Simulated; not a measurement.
AgI with two functionals, Ag → Cu

The parent structure is AgI in the zinc blende structure (space group F-43m, No. 216; a = 6.628 Å).

(Cell as relaxed with PBE.)

Levels (PAW, earlier PAW set): PBE (420 eV, scalar-relativistic without spin-orbit coupling); r2SCAN (500 eV, no SOC).

Each level relaxes its own structure.

```json
[
 {"base": "volume per atom", "PBE": "36.40 Å³", "r2SCAN": "35.54 Å³"},
 {"base": "lattice parameter a", "PBE": "6.628 Å", "r2SCAN": "6.575 Å"},
 {"base": "band gap", "PBE": "1.34 eV", "r2SCAN": "1.82 eV"}
]
```

Modification: Cu takes the place of Ag on all its sites; the structure is relaxed again.

| quantity | PBE | r2SCAN |
|---|---|---|
| band gap | 1.10 eV | ? |
| hole mass (degenerate bands, along [100]) | 0.22, 0.75, 0.75 mₑ (at Γ) | ? |
| electron mass | 0.15 mₑ (at Γ) | ? |

**Question.** Given the PBE results, estimate those of r2SCAN.

**Answer.** 
- band gap, r2SCAN: 1.67 eV
- hole mass (degenerate bands, along [100]), r2SCAN: 0.29, 0.71, 0.71 mₑ (at Γ)
- electron mass, r2SCAN: 0.18 mₑ (at Γ)

PBE's band gap lies 0.57 eV below r2SCAN's. Neither level is exact; r2SCAN is the comparison here, not a measurement.

With I present, leaving out spin-orbit coupling can change the band edges. Effective masses come from finite differences of ±0.01 Å⁻¹. Whether these cells are dynamically stable was not tested. The final runs are not spin-polarised.
